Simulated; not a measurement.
A computed series for SnTe: pressure series

Start from SnTe in the rock salt structure (space group Fm-3m, No. 225).

```yaml
crystal:
  lattice:
    - [0.00000, 3.20458, 3.20458]
    - [3.20458, 0.00000, 3.20458]
    - [3.20458, 3.20458, 0.00000]
  atoms:
    - { symbol: Te, position: [0.00000, 0.00000, 0.00000] }
    - { symbol: Sn, position: [0.50000, 0.50000, 0.50000] }
```

Cell and atoms are relaxed at each pressure.

Calculations: PBE, spin-orbit coupling left out.

Computed cases, in order: pressure −2 GPa; pressure −1 GPa; 0 GPa (base); pressure 15 GPa; pressure 30 GPa; pressure 50 GPa; pressure 75 GPa; pressure 100 GPa.

Between which two neighbouring cases does the band gap open or close?

Between 0 GPa (base) (0.05 eV) and pressure 15 GPa (zero). The whole series: pressure −2 GPa: 0.20 eV; pressure −1 GPa: 0.12 eV; 0 GPa (base): 0.05 eV; pressure 15 GPa: zero; pressure 30 GPa: zero; pressure 50 GPa: zero; pressure 75 GPa: zero; pressure 100 GPa: zero.

With Te present, leaving out spin-orbit coupling can change the band edges. Load acts through the strain it causes; cell and atoms are relaxed under it. Stability against distortions was not tested. Competing high-pressure phases were not computed. The final runs are not spin-polarised. A zero or small gap of SnTe can be the functional's error rather than a property of the material.
